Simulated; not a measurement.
A 53-atom cell of W vacancy + Ge on the W site in bcc W, charge 0, off equilibrium (a step of a relaxation). Level of theory: PBE, PAW (plane waves to 420 eV). 4×4×4 shifted k-points, no spin polarisation. The relaxation began from host sites. No random moves were made, so the site's symmetry is held.

```
53
Lattice="9.553 0.000 0.000 0.000 9.553 0.000 0.000 0.000 9.553" Properties=species:S:1:pos:R:3 pbc="T T T"
Ge     1.537     1.537     1.537
W     -0.018    -0.018     3.191
W      1.591     1.591     4.773
W     -0.001    -0.001     6.395
W      1.581     1.581     7.981
W     -0.018     3.191    -0.018
W      1.591     4.773     1.591
W     -0.002     3.187     3.187
W      1.589     4.777     4.777
W     -0.001     3.182     6.372
W      1.593     4.780     7.963
W     -0.001     6.395    -0.001
W      1.581     7.981     1.581
W     -0.001     6.372     3.182
W      1.593     7.963     4.780
W      0.002     6.373     6.373
W      1.577     7.977     7.977
W      3.191    -0.018    -0.018
W      4.773     1.591     1.591
W      3.187    -0.002     3.187
W      4.777     1.589     4.777
W      3.182    -0.001     6.372
W      4.780     1.593     7.963
W      3.187     3.187    -0.002
W      4.777     4.777     1.589
W      3.188     3.188     3.188
W      4.776     4.776     4.776
W      3.179     3.179     6.377
W      4.776     4.776     7.964
W      3.182     6.372    -0.001
W      4.780     7.963     1.593
W      3.179     6.377     3.179
W      4.776     7.964     4.776
W      3.181     6.371     6.371
W      4.775     7.961     7.961
W      6.395    -0.001    -0.001
W      7.981     1.581     1.581
W      6.372    -0.001     3.182
W      7.963     1.593     4.780
W      6.373     0.002     6.373
W      7.977     1.577     7.977
W      6.372     3.182    -0.001
W      7.963     4.780     1.593
W      6.377     3.179     3.179
W      7.964     4.776     4.776
W      6.371     3.181     6.371
W      7.961     4.775     7.961
W      6.373     6.373     0.002
W      7.977     7.977     1.577
W      6.371     6.371     3.181
W      7.961     7.961     4.775
W      6.373     6.373     6.373
W      7.970     7.970     7.970
```

Question: Which atoms (counted from 1) feel the largest forces, and how much energy is released by the end of this relaxation?

Answer: 
| atom | Fx | Fy | Fz | size (eV/Å) |
|---|---|---|---|---|
| Ge1 | -0.31 | -0.31 | -0.31 | 0.54 |
| W4 | 0.00 | 0.00 | 0.11 | 0.11 |
| W12 | 0.00 | 0.11 | 0.00 | 0.11 |
| W36 | 0.11 | 0.00 | 0.00 | 0.11 |
| W37 | 0.10 | -0.03 | -0.03 | 0.11 |
| W13 | -0.03 | 0.10 | -0.03 | 0.11 |
| W5 | -0.03 | -0.03 | 0.10 | 0.11 |
| W17 | -0.08 | 0.05 | 0.05 | 0.11 |
| W49 | 0.05 | 0.05 | -0.08 | 0.11 |
| W41 | 0.05 | -0.08 | 0.05 | 0.11 |
Relaxation lowers the energy by 0.072 eV.
